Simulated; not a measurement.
Take Pd in the fcc (Cu type) structure (space group Fm-3m, No. 225; a = 3.945 Å; relaxed with 0.1 eV smearing) as the base. Axes: x, y, z lie along the cube axes.

Method: Kohn–Sham DFT with the PBE functional, run with PAW and 420 eV plane waves, spin-orbit coupling left out.

Before the change:

```
Quantity                          Value
-----------------------------  --------
Shortest interatomic distance  279.0 pm
Pressure                        0.0 GPa
```

Modification: biaxial strain +0.90 %, plane normal [001], relaxed out of plane (Cartesian); in-plane vectors clamped, the third vector and the atoms free.

Predict the new out-of-plane strain, shortest interatomic distance, energy relative to the base and pressure.

The out-of-plane strain is -1.33 %; the shortest interatomic distance decreases by 0.6 pm, from 279.0 pm to 278.4 pm; the energy rises by 1.0 meV/atom; the pressure (mean of the normal stresses, compression positive) goes from zero to -0.7 GPa.

No phonon test of stability was made. All final runs are without spin polarisation.
